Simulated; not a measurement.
The band gap in a series of structures.

Cell A: B (R-3m), 12 atoms in the cell, k-point mesh 8×8×8 on the run's own vectors.
```
B
1.0
   -2.44914     4.24204     0.00000
   -4.89829     0.00000     0.00000
   -2.44914     1.41401     4.17148
B
12
Direct
  0.65440   0.00987   0.32586
  0.00987   0.00987   0.32586
  0.00987   0.65440   0.32586
  0.34560   0.99013   0.67414
  0.99013   0.34560   0.67414
  0.99013   0.99013   0.67414
  0.63175   0.22051   0.92724
  0.22051   0.22051   0.92724
  0.22051   0.63175   0.92724
  0.36825   0.77949   0.07276
  0.77949   0.36825   0.07276
  0.77949   0.77949   0.07276
```

Cell B: B (Pnnm), 28 atoms in the cell; this is a cell from a database of computed structures that this text hasn't matched to a measured one, k-point mesh 7×6×5 on the run's own vectors.
```
B
1.0
    5.03115     0.00000     0.00000
    0.00000     5.59898     0.00000
    0.00000     0.00000     6.93668
B
28
Direct
  0.65309   0.90719   0.29195
  0.34691   0.09281   0.70805
  0.34691   0.09281   0.29195
  0.65309   0.90719   0.70805
  0.15309   0.59281   0.20805
  0.84691   0.40719   0.79195
  0.84691   0.40719   0.20805
  0.15309   0.59281   0.79195
  0.14792   0.77082   0.00000
  0.85208   0.22918   0.00000
  0.64792   0.72918   0.50000
  0.35208   0.27082   0.50000
  0.83577   0.99236   0.50000
  0.16423   0.00764   0.50000
  0.33577   0.50764   0.00000
  0.66423   0.49236   0.00000
  0.33942   0.78077   0.37471
  0.66058   0.21923   0.62529
  0.66058   0.21923   0.37471
  0.33942   0.78077   0.62529
  0.83942   0.71923   0.12529
  0.16058   0.28077   0.87471
  0.16058   0.28077   0.12529
  0.83942   0.71923   0.87471
  0.16981   0.51940   0.50000
  0.83019   0.48060   0.50000
  0.66981   0.98060   0.00000
  0.33019   0.01940   0.00000
```

Plane-wave PAW calculations with the program, its default PAW set, cutoff 500 eV. The structures are at rest with r2SCAN. Neutral cells; Fermi-Dirac smearing of at most 0.05 eV in the solids, energies taken to zero width. Larger cells are relaxed on a coarser mesh till forces fall under 0.03 eV/Å, which some starts already meet. Cells are local rest points, mostly with their start's symmetry. A dispersion term ran beside these levels; it doesn't touch the electrons. Gaps are highest filled to lowest empty Kohn-Sham level on the run's k-point mesh, states of defects and surfaces included; edges off the mesh make the true gap smaller, and under 0.08 eV counts as none.

Problem. What does r2SCAN give for the band gap of each cell (eV)?

Solution. 
| cell | r2SCAN |
|---|---|
| A | 1.64 (indirect) |
| B | 1.75 (indirect) |

With r2SCAN the value of B exceeds that of A by 0.11 eV.
